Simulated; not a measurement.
## Effect of pressure −1 GPa on LaNbO4

Take LaNbO$_{4}$ (space group I4_1/a, No. 88; a = 5.3699 Å, c = 11.4984 Å) as the base.

Modification: hydrostatic tension (pressure −1 GPa).

Computed with PBEsol/PAW, scalar-relativistic without spin-orbit coupling. Γ-centred 7×7×7 mesh, Fermi–Dirac width 0.05 eV.

| quantity | base | changed | shift |
|---|---|---|---|
| volume per atom | 13.82 Å³ | 13.94 Å³ | +0.12 Å³ |
| density | 5.93 g/cm³ | 5.87 g/cm³ | -0.052 g/cm³ |
| lattice parameter a | 5.370 Å | 5.382 Å | +0.012 Å |
| c/a ratio | 2.141 | 2.145 | +0.004 |
| shortest interatomic distance | 1.866 Å | 1.867 Å | +0.001 Å |
| band gap (an upper bound: an edge found on the path is not a true extremum; both cells) | 4.15 eV | 4.15 eV | 0.00 eV |

Final structure:

```
LaNbO4
1.0
   -2.69104     2.69104     5.77359
    2.69104    -2.69104     5.77359
    2.69104     2.69104    -5.77359
La Nb O
2 2 8
Direct
  0.00000   0.00000   0.00000
  0.75000   0.25000   0.50000
  0.50000   0.50000   0.00000
  0.25000   0.75000   0.50000
  0.65716   0.57604   0.40640
  0.32604   0.41964   0.41887
  0.16964   0.25077   0.59360
  0.00077   0.90716   0.58113
  0.09284   0.67396   0.09360
  0.42396   0.83036   0.08113
  0.58036   0.99923   0.90640
  0.74923   0.34284   0.91887
```

Load acts through the strain it causes; cell and atoms are relaxed under it. No phonon test of stability was made.
